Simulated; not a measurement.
Start of a relaxation of TiSe2 on HfS2 (HfS2 octahedral (1T); TiSe2 octahedral (1T); facing Se atop S, which symmetry holds and which is mostly a maximum against sliding; layers strained to one cell):

```yaml
crystal:
  lattice:
    - [3.61773, 0.00000, 0.00000]
    - [-1.80887, 3.13305, 0.00000]
    - [0.00000, 0.00000, 27.10000]
  atoms:
    - { symbol: S, position: [0.66667, 0.33333, 0.33210] }
    - { symbol: Hf, position: [0.00000, 0.00000, 0.38561] }
    - { symbol: S, position: [0.33333, 0.66667, 0.43911] }
    - { symbol: Se, position: [0.33333, 0.66667, 0.55351] }
    - { symbol: Ti, position: [0.00000, 0.00000, 0.61070] }
    - { symbol: Se, position: [0.66667, 0.33333, 0.66790] }
```

Method: PBE+D3(BJ) (plane waves to 420 eV, PAW). Spin–orbit coupling is left out; the runs are not spin-polarised. Its k-point mesh 15×15×1, Fermi–Dirac width 0.05 eV. A dipole correction is on.

Held fixed: the whole cell; free forces relaxed under 0.012 eV/Å.

Task: What does it relax into, and how much energy is released?

Result: The energy falls by 0.057 eV, and the end has space group P3m1, which the start had and the run cannot lower; the largest move of an atom within the cell is 0.192 Å (Se4).

```yaml
crystal:
  lattice:
    - [3.61773, 0.00000, 0.00000]
    - [-1.80887, 3.13305, 0.00000]
    - [0.00000, 0.00000, 27.10000]
  atoms:
    - { symbol: S, position: [0.66667, 0.33333, 0.32672] }
    - { symbol: Hf, position: [0.00000, 0.00000, 0.38043] }
    - { symbol: S, position: [0.33333, 0.66667, 0.43401] }
    - { symbol: Se, position: [0.33333, 0.66667, 0.56058] }
    - { symbol: Ti, position: [0.00000, 0.00000, 0.61571] }
    - { symbol: Se, position: [0.66667, 0.33333, 0.67149] }
```
